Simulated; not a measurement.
## A computed series for SiC: pressure series

The reference is SiC in the wurtzite structure (space group P6_3mc, No. 186; a = 3.076 Å, c = 5.048 Å).

Cell and atoms are relaxed at each pressure.

Calculations: PBEsol/PAW, no spin-orbit coupling.

Notes on the quantities. enthalpy: H = E + PV relative to the base's energy.

```json
[
 {"change": "base", "enthalpy": "–", "shortest interatomic distance": "1.883 Å", "electron mass": "0.26 mₑ along c, 0.43 mₑ across (at K)"},
 {"change": "pressure −2 GPa", "enthalpy": "-0.13 eV/atom", "shortest interatomic distance": "1.889 Å", "electron mass": "0.26 mₑ along c, 0.43 mₑ across (at K)"},
 {"change": "pressure −1 GPa", "enthalpy": "-0.06 eV/atom", "shortest interatomic distance": "1.886 Å", "electron mass": "0.26 mₑ along c, 0.43 mₑ across (at K)"},
 {"change": "pressure 1.8 GPa", "enthalpy": "+0.12 eV/atom", "shortest interatomic distance": "1.878 Å", "electron mass": "0.26 mₑ along c, 0.43 mₑ across (at K)"},
 {"change": "pressure 4.2 GPa", "enthalpy": "+0.27 eV/atom", "shortest interatomic distance": "1.872 Å", "electron mass": "0.26 mₑ along c, 0.42 mₑ across (at K)"},
 {"change": "pressure 9 GPa", "enthalpy": "+0.57 eV/atom", "shortest interatomic distance": "1.860 Å", "electron mass": "0.26 mₑ along c, 0.42 mₑ across (at K)"},
 {"change": "pressure 18 GPa", "enthalpy": "+1.12 eV/atom", "shortest interatomic distance": "1.840 Å", "electron mass": "0.25 mₑ along c, 0.41 mₑ across (at K)"},
 {"change": "pressure 30 GPa", "enthalpy": "+1.83 eV/atom", "shortest interatomic distance": "1.816 Å", "electron mass": "0.25 mₑ along c, 0.41 mₑ across (at K)"},
 {"change": "pressure 45 GPa", "enthalpy": "+2.68 eV/atom", "shortest interatomic distance": "1.791 Å", "electron mass": "0.24 mₑ along c, 0.40 mₑ across (at K)"},
 {"change": "pressure 60 GPa", "enthalpy": "+3.49 eV/atom", "shortest interatomic distance": "1.769 Å", "electron mass": "0.24 mₑ along c, 0.39 mₑ across (at K)"}
]
```

The levels and masses belong to the bands next to the band gap. Load acts through the strain it causes; cell and atoms are relaxed under it. Masses are band curvatures over ±0.01 Å⁻¹ around the edge. No phonon test of stability was made. Competing high-pressure phases were not computed.
